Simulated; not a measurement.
ZrSe2, pressure series

Consider ZrSe₂ in the CdI2 type structure (space group P-3m1, No. 164; a = 3.662 Å, c = 5.842 Å; layered, stacked along the Cartesian z axis).

Cell and atoms are relaxed at each pressure.

The values are results of PBEsol-D3(BJ)/PAW, no SOC, not measurements.

Candidates:
(a) pressure 1.8 GPa
(b) pressure 18 GPa
(c) pressure −1 GPa

Before the change:

| Item | Value |
|---|---|
| c/a ratio | 1.595 |

### Question
Order them by c/a ratio, highest first.

### Answer
(b) pressure 18 GPa (1.636), (c) pressure −1 GPa (1.604), (a) pressure 1.8 GPa (1.589)

Load acts through the strain it causes; cell and atoms are relaxed under it. Stability against distortions was not tested. Competing high-pressure phases were not computed. The final runs are not spin-polarised.
